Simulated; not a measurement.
**KI: strain along the normal**

KI (rock salt, Fm-3m, 42.978 Å³/atom at rest) under an equal strain ε in the (111) plane with the normal axis free, as in a coherent film. PBEsol in a plane-wave DFT program (PAW, default set), 420 eV, 8×8×8 Γ-centred mesh, Fermi-Dirac smearing 0.05 eV; ions are relaxed within the symmetry of each cell.

Here s stands for strain and y for normal strain.

```
strain (%)  normal strain (%)
----------  -----------------
-2.50                       ?
-1.25                    1.49
-0.83                    1.01
-0.42                    0.53
0.00                     0.00
0.42                    -0.45
0.83                    -0.94
1.25                    -1.44
```

Problem. Using a straight line, estimate the missing y at s = -2.50 from the other rows, showing the fit.

Solution. Means: s 0, y 0.029. About the means, the sum of products is -5.6926 and the sum of squares of s is 4.8556; the slope is their ratio. Least squares gives y = 0.029 - 1.1724·s. Residuals (row less fit): -0.004, 0.008, 0.009, -0.029, 0.013, 0.004, -0.003; standard error 0.016 (degrees of freedom: 5). The slope, -1.17 ± 0.01, is the elastic response of the normal axis. At the withheld row, y = 0.029 - 1.1724 × (-2.50) = 2.960%. The calculation gives 2.89%, 0.070% below the prediction (1.6 % of the range of y in the table). The row lies outside the fitted rows, so this is an extrapolation. From the scatter of the fitted rows alone, a prediction at this place has a standard error of 0.024%, so the miss is 2.9 times that.

The slope changes smoothly along the series: it is less steep under in-plane compression, so the straight line overshoots there. The row at rest lies below the line for another reason: the unstrained cell kept a small residual pressure (0.007 GPa), so its height, the reference for y, is slightly too short. Much of the intercept and of the fit's scatter comes from this, not from the elastic response. Rows are the converged runs of the series near zero and its far end; series whose fitted rows scatter by over a few per cent of the range, as at a crossing or softening among them, aren't shown in this form. Most that stay on the fit to the last digits aren't either.
